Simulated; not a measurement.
Defect calculation: Al interstitial in metastable zinc-blende AlN

Method: PBE, PAW (plane waves to 420 eV). The supercell holds 64 host sites (2×2×2 repeats of the unit cell), with a 2×2×2 shifted k-point sampling for the final energies. Site at the start: void with 4Al nearest. Charged cells carry a point-charge image correction with potential alignment at far atoms. Dielectric constants: PBE linear response of the host. Host gap at this level: 3.31 eV. A cell of this size leaves errors of a few tenths of an eV. PBE underestimates the host's gap, which shifts levels and can delocalise carriers. Spin–orbit coupling is left out. Each state is the lowest found from its start.

Formation energies E_f are given with the Fermi level at the valence-band maximum. Chemical conditions: Al-rich (Δμ(Al) = 0.00 eV; only phases computed here count, gases as isolated molecules at 0 K); N-rich (Δμ(Al) = -2.69 eV; only phases computed here count, gases as isolated molecules at 0 K). Reference phases: Al: fcc Al.

The name describes the start; the neighbours show where the added atom ended. At most six are listed: at charges +3, +2 and +1 the atom stays in its void, with the four Al around it just beyond the six N.

```json
[
 {"charge": "+3", "moment (μB)": "not spin-polarised", "largest move off a lattice site (Å)": "0.33", "neighbours of the added atom at the end (Å)": "N 2.07, N 2.07, N 2.07, N 2.07, N 2.07, N 2.07", "image correction with alignment (eV)": "2.86", "E_f, Al-rich (eV)": "1.45", "E_f, N-rich (eV)": "4.14"},
 {"charge": "+2*", "moment (μB)": "1.0", "largest move off a lattice site (Å)": "0.33", "neighbours of the added atom at the end (Å)": "N 2.07, N 2.07, N 2.07, N 2.07, N 2.07, N 2.07", "image correction with alignment (eV)": "–", "E_f, Al-rich (eV)": "–", "E_f, N-rich (eV)": "–"},
 {"charge": "+1*", "moment (μB)": "not spin-polarised", "largest move off a lattice site (Å)": "0.34", "neighbours of the added atom at the end (Å)": "N 2.07, N 2.07, N 2.07, N 2.07, N 2.07, N 2.07", "image correction with alignment (eV)": "–", "E_f, Al-rich (eV)": "–", "E_f, N-rich (eV)": "–"},
 {"charge": "0†", "moment (μB)": "1.0", "largest move off a lattice site (Å)": "1.07", "neighbours of the added atom at the end (Å)": "N 1.78, N 1.96, N 1.96, Al 2.23, Al 2.31", "image correction with alignment (eV)": "0.00", "E_f, Al-rich (eV)": "9.88", "E_f, N-rich (eV)": "12.58"}
]
```

* At this level the carrier isn't localised at the defect: at charge +2 electrons occupy the conduction band; at charge +1 electrons occupy the conduction band. Such a state is shallow or no state of the defect, and this cell gives it no level.

† Not settled in this cell, so no level is given: charge 0: carriers not clearly localised.

Not the lowest form: the same atoms on another site or from another start ended lower, by 2.18 eV at charge +3. The formation energies above are those of this configuration alone.

Flagged in the runs: a doubtful potential alignment, a strain field that reaches the edge of the cell.
